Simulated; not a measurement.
Start of a relaxation of fcc Al (1 1 0) on zinc-blende InP (0 0 1) (film strained to the substrate, started from cuts of the bulks and a machine-learned relaxation; slabs In12P10 and Al24, which can lie off the formulas), prepared with a machine-learned potential:

```yaml
crystal:
  lattice:
    - [8.42871, 0.00000, 0.00614]
    - [0.00000, 4.21436, 0.00604]
    - [1.42689, 0.39460, 28.85722]
  atoms:
    - { symbol: In, position: [0.47814, 0.01168, 0.13453] }
    - { symbol: In, position: [0.97723, 0.01831, 0.13422] }
    - { symbol: In, position: [0.74754, 0.55256, 0.02829] }
    - { symbol: In, position: [0.24850, 0.55541, 0.03295] }
    - { symbol: In, position: [0.44280, 0.97338, 0.34100] }
    - { symbol: In, position: [0.94217, 0.97320, 0.34096] }
    - { symbol: In, position: [0.71036, 0.48769, 0.23804] }
    - { symbol: In, position: [0.21032, 0.48414, 0.23770] }
    - { symbol: In, position: [0.38637, 0.99486, 0.54877] }
    - { symbol: In, position: [0.90879, 0.97149, 0.54775] }
    - { symbol: In, position: [0.67191, 0.46366, 0.44441] }
    - { symbol: In, position: [0.17578, 0.46843, 0.44371] }
    - { symbol: P, position: [0.49110, 0.52008, 0.08261] }
    - { symbol: P, position: [0.98538, 0.52776, 0.08231] }
    - { symbol: P, position: [0.45144, 0.47873, 0.28953] }
    - { symbol: P, position: [0.95167, 0.47892, 0.28941] }
    - { symbol: P, position: [0.21849, 0.99155, 0.18581] }
    - { symbol: P, position: [0.71902, 0.99574, 0.18628] }
    - { symbol: P, position: [0.41318, 0.49014, 0.49658] }
    - { symbol: P, position: [0.91602, 0.47059, 0.49541] }
    - { symbol: P, position: [0.18343, 0.97334, 0.39233] }
    - { symbol: P, position: [0.68354, 0.97078, 0.39280] }
    - { symbol: Al, position: [0.60250, 0.17397, 0.67153] }
    - { symbol: Al, position: [0.93619, 0.18064, 0.66486] }
    - { symbol: Al, position: [0.26508, 0.17939, 0.66823] }
    - { symbol: Al, position: [0.76943, 0.67696, 0.62670] }
    - { symbol: Al, position: [0.11200, 0.68311, 0.62200] }
    - { symbol: Al, position: [0.44479, 0.67441, 0.63066] }
    - { symbol: Al, position: [0.24664, 0.18723, 0.76671] }
    - { symbol: Al, position: [0.58153, 0.18721, 0.76833] }
    - { symbol: Al, position: [0.91589, 0.18282, 0.76538] }
    - { symbol: Al, position: [0.42042, 0.68937, 0.72552] }
    - { symbol: Al, position: [0.75902, 0.68428, 0.72279] }
    - { symbol: Al, position: [0.08922, 0.68485, 0.71966] }
    - { symbol: Al, position: [0.89640, 0.16677, 0.86322] }
    - { symbol: Al, position: [0.23104, 0.16446, 0.86455] }
    - { symbol: Al, position: [0.56394, 0.16329, 0.86576] }
    - { symbol: Al, position: [0.07218, 0.67860, 0.81857] }
    - { symbol: Al, position: [0.40540, 0.67460, 0.82148] }
    - { symbol: Al, position: [0.73860, 0.67623, 0.81995] }
    - { symbol: Al, position: [0.54631, 0.13682, 0.96217] }
    - { symbol: Al, position: [0.88260, 0.13410, 0.95966] }
    - { symbol: Al, position: [0.21071, 0.12636, 0.96131] }
    - { symbol: Al, position: [0.71998, 0.64653, 0.91808] }
    - { symbol: Al, position: [0.05443, 0.63830, 0.91600] }
    - { symbol: Al, position: [0.38784, 0.63993, 0.91951] }
```

The numbers are results of PBE (plane waves to 420 eV, PAW), not measurements. No spin–orbit coupling; the runs are not spin-polarised. Its k-point mesh 3×6×1, Fermi–Dirac width 0.05 eV.

Held fixed: cell quantities a, b, gamma; free forces relaxed under 0.04 eV/Å.

Task: What does it relax into, and how much energy is released?

Result: The energy falls by 0.707 eV, and the end has space group P1.

```yaml
crystal:
  lattice:
    - [8.42811, 0.00164, -0.10079]
    - [0.00066, 4.21256, 0.12325]
    - [1.06059, 1.19682, 29.13811]
  atoms:
    - { symbol: In, position: [0.42622, 0.02971, 0.13627] }
    - { symbol: In, position: [0.92641, 0.03265, 0.13179] }
    - { symbol: In, position: [0.67667, 0.58625, 0.02966] }
    - { symbol: In, position: [0.19426, 0.58612, 0.03035] }
    - { symbol: In, position: [0.41246, 0.93159, 0.33817] }
    - { symbol: In, position: [0.90654, 0.93083, 0.33934] }
    - { symbol: In, position: [0.67051, 0.48145, 0.23608] }
    - { symbol: In, position: [0.16559, 0.48120, 0.23675] }
    - { symbol: In, position: [0.32988, 0.83202, 0.54242] }
    - { symbol: In, position: [0.94493, 0.83302, 0.54191] }
    - { symbol: In, position: [0.64962, 0.37972, 0.44351] }
    - { symbol: In, position: [0.15290, 0.38172, 0.43880] }
    - { symbol: P, position: [0.43094, 0.55439, 0.08576] }
    - { symbol: P, position: [0.93090, 0.55856, 0.07921] }
    - { symbol: P, position: [0.41520, 0.45640, 0.28689] }
    - { symbol: P, position: [0.91230, 0.45556, 0.28833] }
    - { symbol: P, position: [0.16780, 0.00610, 0.18535] }
    - { symbol: P, position: [0.67649, 0.00610, 0.18513] }
    - { symbol: P, position: [0.38956, 0.35590, 0.49350] }
    - { symbol: P, position: [0.90362, 0.35708, 0.49221] }
    - { symbol: P, position: [0.15648, 0.90624, 0.38825] }
    - { symbol: P, position: [0.65387, 0.90488, 0.39172] }
    - { symbol: Al, position: [0.62602, 0.26271, 0.67014] }
    - { symbol: Al, position: [0.95828, 0.26431, 0.66944] }
    - { symbol: Al, position: [0.28732, 0.26331, 0.66936] }
    - { symbol: Al, position: [0.78953, 0.78414, 0.62660] }
    - { symbol: Al, position: [0.13037, 0.78479, 0.62445] }
    - { symbol: Al, position: [0.46654, 0.78329, 0.62807] }
    - { symbol: Al, position: [0.28005, 0.21432, 0.76896] }
    - { symbol: Al, position: [0.61425, 0.21438, 0.76878] }
    - { symbol: Al, position: [0.94681, 0.21418, 0.76948] }
    - { symbol: Al, position: [0.45109, 0.73688, 0.72249] }
    - { symbol: Al, position: [0.78655, 0.73728, 0.72208] }
    - { symbol: Al, position: [0.11878, 0.73747, 0.72229] }
    - { symbol: Al, position: [0.93665, 0.16634, 0.86696] }
    - { symbol: Al, position: [0.26811, 0.16546, 0.86970] }
    - { symbol: Al, position: [0.60582, 0.16499, 0.86976] }
    - { symbol: Al, position: [0.11014, 0.68978, 0.82059] }
    - { symbol: Al, position: [0.44231, 0.68895, 0.82115] }
    - { symbol: Al, position: [0.77300, 0.68925, 0.82089] }
    - { symbol: Al, position: [0.59549, 0.11635, 0.96607] }
    - { symbol: Al, position: [0.92886, 0.12006, 0.96306] }
    - { symbol: Al, position: [0.26003, 0.11665, 0.96614] }
    - { symbol: Al, position: [0.76750, 0.63994, 0.92028] }
    - { symbol: Al, position: [0.09730, 0.64040, 0.92025] }
    - { symbol: Al, position: [0.43139, 0.63995, 0.91969] }
```
